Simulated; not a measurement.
# Zinc-blende AgF (model structure): lattice parameter a by level of theory

No measured value is used here.

| level (code) | value (Å) |
|---|---|
| LDA | 5.197 |
| PBE | 5.466 |
| PBEsol | 5.321 |
| r²SCAN | ? |
| HSE06 | 5.440 |

**Question.** Some entries are withheld; supply them.

**Answer.** 
- r²SCAN, value (Å): 5.349

HSE06 and r²SCAN give this crystal a band gap on their k meshes, while LDA and PBEsol give none. K meshes differ between the levels. The program's density-functional and Hartree–Fock values are scalar-relativistic unless marked +SOC, with PAW data made under PBE.

A model structure was made by putting elements into a prototype or built by hand; it is no filed structure, need not be a known phase, and can be a saddle point held by its symmetry.
